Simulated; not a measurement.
Consider a (001) superlattice of 12 double layers of CdSe and 4 of CdTe (both in the zinc blende type), in-plane lattice that of CdSe; the cell holds Cd16Se12Te4 (CdSe held in this type, which need not be the stable form).

Level of theory: PBE (plane waves to 420 eV, PAW). Spin–orbit coupling is left out; with elements this heavy it can move edges by tenths of an eV. Its k-point mesh 6×6×1, Fermi–Dirac width 0.01 eV.

Task: Predict its period and gap.

Result: 
- period: 51.49 Å
- in-plane lattice vector: 4.382 Å
- strain of bulk CdTe held on this lattice, in plane and along the normal: -6.36 %, then +7.93 %
- PBE gap of the superlattice over the mesh and listed points off it: 0.07 eV
